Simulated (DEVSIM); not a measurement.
Device: Schottky contact on p-type CdTe, at 300 K.

Layer 1 from the left is CdTe, thickness (μm) 0.540, Na (cm⁻³) 1.5e15, τn (s) 4.5e-10, τp (s) 4.5e-10. Layer 2 from the left is CdTe, thickness (μm) 8.10, Na (cm⁻³) 1.7e18, τn (s) 4.5e-10, τp (s) 4.5e-10.

Left contact: Schottky, work function 5.25 eV, emission velocity 4.7e6 cm/s. Right contact: ohmic. Voltage is applied to the left contact. Recombination: SRH at mid-gap, radiative, Auger. Mobility is μmin + (μ − μmin)/(1 + (N/Nref)^α).

This is a model device: material constants are rounded textbook-type values typed into the input, and sizes, dopings and lifetimes were drawn at random. Values at 300 K.

CdTe: gap (eV) 1.5, affinity (eV) 4.28, permittivity 10.2, Nc (cm⁻³) 8e17, Nv (cm⁻³) 1.8e19, μn (cm²/Vs) 1000, μp (cm²/Vs) 80, μn,min 100, μp,min 10, Nref,n 1e17, Nref,p 1e17, αn 0.6, αp 0.6, B (cm³/s) 1e-10, Cn (cm⁶/s) 1e-30, Cp (cm⁶/s) 1e-30.

Simulated with DEVSIM: 1D drift-diffusion, Boltzmann statistics, complete ionisation; no tunnelling, impact ionisation, image-force lowering or self-heating. Metal contacts follow the ideal Schottky-Mott rule: no Fermi-level pinning, no interface dipoles.

**Question.** What does the simulation give for the dark forward voltage at 100 A/cm², the potential step across the device at zero bias?

**Answer.** dark forward voltage at 100 A/cm² 0.480 V; potential step across the device at zero bias 0.469 V.
